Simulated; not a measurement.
```yaml
crystal:
  lattice:
    - [4.05122, 0.00000, 0.00000]
    - [0.00000, 5.72716, 0.00000]
    - [0.00000, 0.00000, 27.50877]
  atoms:
    - { symbol: Si, position: [0.00000, 0.99727, 0.00055] }
    - { symbol: Si, position: [0.50000, 0.23380, 0.99904] }
    - { symbol: Si, position: [0.50000, 0.48794, 0.06796] }
    - { symbol: Si, position: [0.00000, 0.72994, 0.06754] }
    - { symbol: Si, position: [0.00000, 0.98962, 0.13645] }
    - { symbol: Si, position: [0.50000, 0.23333, 0.13683] }
    - { symbol: Si, position: [0.50000, 0.48919, 0.20569] }
    - { symbol: Si, position: [0.00000, 0.73311, 0.20569] }
    - { symbol: Si, position: [0.00000, 0.98962, 0.27492] }
    - { symbol: Si, position: [0.50000, 0.23333, 0.27455] }
    - { symbol: Si, position: [0.50000, 0.48794, 0.34342] }
    - { symbol: Si, position: [0.00000, 0.72994, 0.34384] }
    - { symbol: Si, position: [0.00000, 0.99727, 0.41083] }
    - { symbol: Si, position: [0.50000, 0.23380, 0.41234] }
    - { symbol: Al, position: [0.50000, 0.50186, 0.48283] }
    - { symbol: As, position: [0.00000, 0.76125, 0.48416] }
    - { symbol: Al, position: [0.00000, 0.01640, 0.55803] }
    - { symbol: As, position: [0.50000, 0.26671, 0.55873] }
    - { symbol: Al, position: [0.50000, 0.51527, 0.63225] }
    - { symbol: As, position: [0.00000, 0.76530, 0.63177] }
    - { symbol: Al, position: [0.00000, 0.01518, 0.70569] }
    - { symbol: As, position: [0.50000, 0.26515, 0.70569] }
    - { symbol: Al, position: [0.50000, 0.51527, 0.77913] }
    - { symbol: As, position: [0.00000, 0.76530, 0.77961] }
    - { symbol: Al, position: [0.00000, 0.01640, 0.85335] }
    - { symbol: As, position: [0.50000, 0.26671, 0.85265] }
    - { symbol: Al, position: [0.50000, 0.50186, 0.92855] }
    - { symbol: As, position: [0.00000, 0.76125, 0.92722] }
```

Methods: PBE (plane waves to 420 eV, PAW); HSE06 (plane waves to 420 eV, PAW). Geometries and values that name no level are of the first. Scalar-relativistic, without spin–orbit coupling; PBE gaps are too small against experiment. Its k-point mesh 6×4×1, Fermi–Dirac width 0.01 eV. HSE06 ran on meshes of its own (5×4×5); its edges and gaps are taken over the mesh and over extra points off it, mostly where PBE has its edges.

Question: This cell holds two materials in layers. Name them, and give its gap and band alignment.

Answer: A (110) superlattice of 7 layers of Si and 7 of AlAs (Si in the diamond type, AlAs in the zinc blende type), in-plane lattice that of AlAs; the cell holds Si14Al7As7. Offsets are the edge of AlAs less that of Si.
strain of bulk Si held on this lattice, in plane and along the normal: +4.74 and +4.70 %, then -1.74 %
PBE gap of the superlattice over the mesh and listed points off it: 0.57 eV
valence offset, AlAs less Si (PBE): -0.78 eV
conduction offset, AlAs less Si (PBE): +0.42 eV
alignment (PBE): type I (straddling)
valence offset, AlAs less Si (HSE06 edges on the PBE line-up): -0.88 eV
conduction offset, AlAs less Si (HSE06 edges on the PBE line-up): +0.39 eV
alignment (HSE06 edges on the PBE line-up): type I (straddling)
